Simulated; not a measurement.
# Step by step: formation energy of the neutral 3 Li_Mg + Mg_Li in LiMg3B8 (Pmmm)

Consider the formation energy of the neutral 3 Li_Mg + Mg_Li in LiMg3B8 (Pmmm). Reaction: 2 LiMg3B8 (Pmmm) + 2 Li (bcc) → cell A + 2 Mg (hcp).

A: a supercell of 24 sites of LiMg3B8 (Pmmm) with Mg on a Li site (12 B at 2.50 Å); three times Li on a Mg site (12 B at 2.49 Å); the closest two of these centres are 3.0 Å apart, the farthest 4.7 Å; the host is a model ordering of Li and Mg on the metal sites of the MgB2 structure, relaxed with PBE; spin state with PBE: run without spin.

Setting: static, neutral cells (PAW) whose structures rest at the PBE level. The program runs with its default PAW set. Larger cells are relaxed from a start prepared with the learned potential CHGNet till forces fall under 0.03 eV/Å, which some starts already meet. A dispersion term (D3(BJ), or D4 for r2SCAN) was computed beside these levels and is taken off wherever the name lacks it. The cell is small for its defects, so this is an ordered compound on the host's lattice rather than an isolated defect. The value holds for the reservoirs listed; other chemical potentials shift it. Cell A has symmetry P2/m and got no random move, so less symmetric positions, which may lie lower, weren't tried.

Total energies of the cells in eV, at zero smearing width. They compare only within one column; the weights balance every element.

```
cell                        atoms  weight           PBE
--------------------------  -----  ------  ------------
A: LiMg3B8:3 Li_Mg + Mg_Li     24      +1  -11010.45481
Mg (hcp)                        2      +1   -3847.60604
LiMg3B8 (Pmmm)                 24      −1  -14449.29201
Li (bcc)                        1      −2    -204.68678
```

PBE: (-11010.45481) + (-3847.60604) − (-14449.29201) − 2 × (-204.68678) = 0.605 eV.
